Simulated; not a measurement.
The reference is AlN in the zinc blende structure (space group F-43m, No. 216; a = 4.4032 Å). Axes: x, y, z lie along the cube axes.

Method: PBE (plane waves to 420 eV, PAW, spin-orbit coupling left out).

Base values:

The smallest direct gap is 3.98 eV and the band gap comes out as 3.31 eV. The electron mass comes out as 0.53 mₑ along k, 0.33 mₑ across (at X).

Modification: tensor shear ε_xy = +0.29 % (engineering shear γ = 0.0058), atoms relaxed at fixed cell.

Q: What happens to the smallest direct gap, band gap, energy relative to the base and electron mass?

A: The smallest direct gap shrinks by 0.025 eV, from 3.98 eV to 3.95 eV; the band gap falls by 0.02 eV, from 3.31 eV to 3.29 eV; the energy hardly moves; the electron mass goes from 0.53 mₑ along k, 0.33 mₑ across (at X) to 0.52 mₑ along k, 0.32 mₑ across (at X).

The cells carry an imposed strain or load. Masses are band curvatures over ±0.01 Å⁻¹ around the edge. Along k means along the line from Γ to the band edge. Whether these cells are dynamically stable was not tested. This is not the structure that AlN has at room temperature and ambient pressure.

The program is an electronic-structure code.
